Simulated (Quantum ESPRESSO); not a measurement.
## One base run on Zr2Se3S3 (Pm, 8 atoms in the cell) and variants with one or more settings moved

```yaml
crystal:
  lattice:
    - [5.42199, 0.00000, 0.00000]
    - [0.00000, 3.73122, 0.00000]
    - [-1.03984, 0.00000, 9.55186]
  atoms:
    - { symbol: Zr, position: [0.72257, 0.50000, 0.34428] }
    - { symbol: Zr, position: [0.27948, 0.00000, 0.65832] }
    - { symbol: Se, position: [0.47781, 0.00000, 0.16818] }
    - { symbol: Se, position: [0.24111, 0.50000, 0.44597] }
    - { symbol: Se, position: [0.76098, 0.00000, 0.55713] }
    - { symbol: S, position: [0.12198, 0.50000, 0.82173] }
    - { symbol: S, position: [0.89157, 0.00000, 0.18708] }
    - { symbol: S, position: [0.50450, 0.50000, 0.81729] }
```

Base run A: Quantum ESPRESSO with PBEsol, PSlibrary PAW (PBE) pseudopotentials, self-consistent single point.

Its settings: ecutwfc = 55 Ry; ecutrho = 330 Ry; occupations = smearing; smearing = fd; degauss = 0.000734986 Ry; input_dft = pbesol; K_POINTS = automatic 3 4 2 0 0 0; conv_thr = 1e-10 Ry; mixing_beta = 0.3.

The starting cell comes from a database of computed structures (which also holds hypothetical and non-ambient phases and stackings), without a prior relaxation at this level. In the base run, with a pressure of about -3 GPa the cell is away from its equilibrium volume at this level.

ΔF is the free energy per atom less that of run A. A dash stands where there is no value to compare (another energy zero or no entropy term, no result, no spin, no clean gap, or a mesh too coarse for one). Absolute energies have different zeros for different potentials, functionals, Hubbard and dispersion terms and are not compared across them.

Run A gave: pressure (GPa) -3.12; largest force (eV/Å) 0.375; gap on the mesh (eV) 0.466; k-points 12; valence electrons 60.

Runs:
- B: nosym: default → true
- C: K_POINTS: automatic 3 4 2 0 0 0 → automatic 2 2 1 0 0 0
- D: conv_thr: 1e-10 Ry → 7.3e-06 Ry
- E: nbnd: default → 32
- F: K_POINTS: automatic 3 4 2 0 0 0 → automatic 2 3 1 0 0 0
- G: ecutwfc: 55 Ry → 82 Ry; ecutrho: 330 Ry → 492 Ry
- H: ecutwfc: 55 Ry → 90 Ry; ecutrho: 330 Ry → default; input_dft: pbesol → default; pseudopotentials: {Zr: Zr.pbe-spn-kjpaw_psl.1.0.0.UPF, Se: Se.pbe-n-kjpaw_psl.1.0.0.UPF, S: S.pbe-n-kjpaw_psl.1.0.0.UPF} → {Zr: Zr.upf, Se: Se.upf, S: S.upf} (PseudoDojo fully relativistic norm-conserving files made for PBEsol, so the functional stays PBEsol; spin–orbit coupling is not switched on)
- I: mixing_beta: 0.3 → 0.2; mixing_mode: default → plain
- J: conv_thr: 1e-10 Ry → default
- K: mixing_beta: 0.3 → 0.4
- L: ecutwfc: 55 Ry → 40 Ry; ecutrho: 330 Ry → 320 Ry; pseudopotentials: {Zr: Zr.pbe-spn-kjpaw_psl.1.0.0.UPF, Se: Se.pbe-n-kjpaw_psl.1.0.0.UPF, S: S.pbe-n-kjpaw_psl.1.0.0.UPF} → {Zr: Zr_pbe_v1.uspp.F.UPF, Se: Se_pbe_v1.uspp.F.UPF, S: s_pbe_v1.4.uspp.F.UPF}

Q: What does run G change against A?

A: The free energy drops by 4.7 meV/atom, the pressure moves little (-3.12 to -3.08 GPa), the largest force stays at 0.375 eV/Å and the gap on the mesh stays at 0.466 eV.

Q: What does run L change against A?

A: The pressure hardly changes (-3.12 to -3.22 GPa), the largest force goes from 0.375 to 0.363 eV/Å and the gap on the mesh hardly changes (0.466 to 0.465 eV).

Q: What does run H change against A?

A: The pressure goes from -3.12 to -3.23 GPa, the largest force goes from 0.375 to 0.357 eV/Å and the gap on the mesh moves little (0.466 to 0.472 eV).

| run | ΔF (meV/atom) | pressure (GPa) | largest force (eV/Å) | gap on the mesh (eV) | k-points | valence electrons |
|---|---|---|---|---|---|---|
| A | 0.00 | -3.12 | 0.375 | 0.466 | 12 | 60 |
| B | 0.00 | -3.12 | 0.375 | 0.466 | 14 | 60 |
| C | 128.3 | -1.88 | 0.690 | 0.554 | 4 | 60 |
| D | 0.00 | -3.14 | 0.375 | 0.467 | 12 | 60 |
| E | 0.00 | -3.12 | 0.375 | 0.466 | 12 | 60 |
| F | 31.1 | -2.84 | 0.531 | 0.600 | 4 | 60 |
| G | -4.7 | -3.08 | 0.375 | 0.466 | 12 | 60 |
| H | – | -3.23 | 0.357 | 0.472 | 12 | 90 |
| I | 0.00 | -3.12 | 0.375 | 0.466 | 12 | 60 |
| J | 0.00 | -3.14 | 0.375 | 0.467 | 12 | 60 |
| K | 0.00 | -3.12 | 0.375 | 0.466 | 12 | 60 |
| L | – | -3.22 | 0.363 | 0.465 | 12 | 60 |
